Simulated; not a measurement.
The starting structures come from a database of crystals and need not be the phases stable at ambient conditions.

 Where the default PAW files enter, the runs use the earlier of the program's two default sets.

Given:

```yaml
crystal:
  lattice:
    - [4.61119, 0.00000, 0.00000]
    - [2.30559, 3.99341, 0.00000]
    - [2.30560, 1.33114, 7.50661]
  atoms:
    - { symbol: Mg, position: [0.50082, 0.50082, 0.49754] }
    - { symbol: Cd, position: [0.99949, 0.99949, 0.00152] }
    - { symbol: Te, position: [0.87338, 0.87338, 0.37985] }
    - { symbol: Te, position: [0.37629, 0.37629, 0.87113] }
```

Space group of this cell: R3m. The cell is taken as given; by PBEsol its mean pressure is -0.9 GPa.

Level of theory: PBEsol (plane waves, PAW).

The current runs along the normal of the first two printed vectors; no spin-orbit coupling. Scaled by the factor s: both lengths across the current (ions clamped). Meshes 8×8×8 and 12×12 across the current in all rows.

| s | mean pressure (GPa) | band gap (eV) |
|---|---|---|
| 0.98 | 0.7 | 1.32 |
| 1.00 | -0.9 | 1.20 |
| 1.02 | -2.1 | ? |

Task: Take the slope of the band gap against ln s from the two given rows, extrapolate to s = 1.02, and say what the run there gives.

Result: Slope = (1.32 − 1.20) / ln 0.98 = -5.94 eV. The line gives 1.20 + (-5.94) × ln 1.02 = 1.08 eV. The run gives 1.09 eV, which is on the line within the rounding of the given gaps. The same rounding limits the slope to about -6 eV.
